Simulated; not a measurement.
Consider the following.

End structure of the (100) surface of NbP in its 1x1 cell (cut with top plane 2 Nb + 2 P, bottom plane 2 Nb + 2 P), outermost plane spacing 1.67 Å in the ideal cut:

```xyz
28
Lattice="3.3469 0.0000 0.0000 0.0000 11.4291 0.0000 0.0000 0.0000 26.5000" Properties=species:S:1:pos:R:3 pbc="T T T"
Nb     1.6735     0.1127     8.3421
Nb     0.0000     2.6456     8.3492
P      1.6735     6.7139     8.2497
P      0.0000     9.7138     8.2502
Nb     0.0000     5.7185     9.8532
Nb     1.6735     8.5943     9.8115
P      0.0000     0.9085     9.9961
P      1.6735     3.7396     9.8566
Nb     1.6735    -0.0371    11.6123
Nb     0.0000     2.8580    11.5841
P      1.6735     6.6574    11.5408
P      0.0000     9.4765    11.5707
Nb     0.0000     5.7219    13.2500
Nb     1.6735     8.5467    13.2500
P      0.0000     0.9447    13.2500
P      1.6735     3.8102    13.2500
Nb     1.6735    -0.0371    14.8877
Nb     0.0000     2.8580    14.9159
P      1.6735     6.6574    14.9592
P      0.0000     9.4765    14.9293
Nb     0.0000     5.7185    16.6468
Nb     1.6735     8.5943    16.6885
P      0.0000     0.9085    16.5039
P      1.6735     3.7396    16.6434
Nb     1.6735     0.1127    18.1579
Nb     0.0000     2.6456    18.1508
P      1.6735     6.7139    18.2503
P      0.0000     9.7138    18.2498
```

Set-up: 28 atoms, Nb14P14, 10.0 Å thick at the start (thin: gaps and levels are the slab's own); mesh 11x4x1; 0.1 eV smearing; dipole correction on; single point; on the structure that PBE left under its start's symmetry; no spin, no spin-orbit, no U.

Predict the surface energy (mean of both faces) from r2SCAN, at the PBE geometry.

2.83 J/m^2

Give the work function of the top face at the level r2SCAN, at the PBE geometry.

4.66 eV
